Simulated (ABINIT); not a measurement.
ABINIT 10.0.3, DFT, PBE, plane waves, JTH v2.0 PBE PAW: zinc-blende GaP (Ga4P4), 8 atoms. Basis and mesh were picked for this test and aren't claimed converged.

```text
pseudos "Ga.GGA_PBE-JTH.xml, P.GGA_PBE-JTH.xml"
acell 3*1.0 Angstrom
rprim
   0.0000000000    5.4510000000    5.4510000000
   5.4510000000    0.0000000000    5.4510000000
   2.7255000000    2.7255000000    0.0000000000
natom 8
ntypat 2
znucl 31 15
typat
1 1 1 1 2 2 2 2
xred
   0.0000000000    0.0000000000    0.0000000000
   0.0000000000    0.5000000000    0.0000000000
   0.5000000000    0.0000000000    0.0000000000
   0.5000000000    0.5000000000    0.0000000000
   0.1250000000    0.1250000000    0.2500000000
   0.1250000000    0.6250000000    0.2500000000
   0.6250000000    0.1250000000    0.2500000000
   0.6250000000    0.6250000000    0.2500000000
ecut 15.0
pawecutdg 30.0
pawovlp -1
nband 40
ngkpt 6 6 6
nshiftk 1
shiftk 0 0 0
nstep 100
tolvrs 1e-11
chkprim 0
chksymtnons 0
chksymbreak 0
occopt 1
diemac 12
prtwf 0
prtden 0
prteig 0
prtebands 0
timopt -2
paral_kgb 1
np_spkpt 32
npband 1
npfft 1
bandpp 40
wfoptalg 114
```

```bash
OMP_NUM_THREADS=1 mpirun -np 32 abinit run.abi
```

The program reports k-points after symmetry: 52, bands: 40, symmetry operations: 16.

Machine: one whole node, AMD EPYC (Zen 5), 96 cores on 1 socket, no SMT, 12 L3 cache groups.

On 32 ranks this takes 12 s. Each time is the median wall time of two to five repeats, run one at a time on the otherwise empty machine; start-up is included. Processes are pinned to neighbouring cores unless said otherwise. The build: conda-forge: MPICH, OpenBLAS, FFTW3, no OpenMP, no ScaLAPACK; another build can shift the numbers. Scratch files lie in a memory file system.

Question: Make this run faster without changing its result beyond 1.0 meV/atom in energy, 0.050 GPa in pressure. Keep to 32 cores.

Answer: Several could match; the one computed here: going from tolvrs = 1e-11 to tolvrs = 1e-06, the fastest among the values tried that keep the result.

```diff
-tolvrs 1e-11
+tolvrs 1e-06
```

Time: 12 s to 8.7 s (1.4× as fast). The largest move is in solving the bands at each k-point (vtowfk): 7.4 s to 5.1 s. Most of it follows the count of iterations, 11 against 7. These two results differ by: energy under 0.001 meV/atom, pressure 0.0040 GPa. Others tried: tolvrs = 1e-08 (10 s); tolvrs = 1e-09 (11 s); tolvrs = not set, tolrff = 0.02 (12 s); tolvrs = not set, toldfe = 1e-09 (13 s); tolvrs = 1e-14 (15 s).
